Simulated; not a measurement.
## Mg-slab (1×1) on WS2 (1×1), started at parallel, shifted by (2/3,1/3) (WS2 trigonal-prismatic (1H); facing atoms over hollows or bridges; layers strained to one cell); the local minimum reached from a spacing of 2.9 Å, and another start can end elsewhere

These are PBE+D3(BJ) (plane waves to 420 eV, PAW) values and carry that method's errors. Spin–orbit coupling is left out; with elements this heavy it can move edges by tenths of an eV. Its k-point mesh 15×15×1, Fermi–Dirac width 0.05 eV. A dipole correction is on.

The gap between facing atomic planes comes out as 2.27 Å and the step of the vacuum level across the stack (top less bottom) comes out as -0.72 eV. The in-plane strain of Mg-slab against the same thin slab relaxed alone is +2.3 %. The interaction energy of the frozen layers is -43.0 meV/Å² and the interaction energy without the D3 term at this geometry is +0.9 meV/Å². The work functions of the lower and upper faces comes out as 4.36 and 3.64 eV. The estimate of the barrier from a rigid shift of the sheet's edges is withheld, since binding this strong or this close can mix the sheet's bands with the metal's and the work function of the free Mg-slab face is 3.79 eV. The electron barrier by the Schottky–Mott rule, from the layers frozen as in the stack is 0.02 eV.

```yaml
crystal:
  lattice:
    - [3.15936, 0.00000, 0.00000]
    - [-1.57968, 2.73608, 0.00000]
    - [0.00000, 0.00000, 31.72000]
  atoms:
    - { symbol: S, position: [0.66667, 0.33333, 0.29488] }
    - { symbol: W, position: [0.33333, 0.66667, 0.34442] }
    - { symbol: S, position: [0.66667, 0.33333, 0.39610] }
    - { symbol: Mg, position: [0.00000, 0.00000, 0.46769] }
    - { symbol: Mg, position: [0.33333, 0.66667, 0.54579] }
    - { symbol: Mg, position: [0.00000, 0.00000, 0.62508] }
    - { symbol: Mg, position: [0.33333, 0.66667, 0.70656] }
```
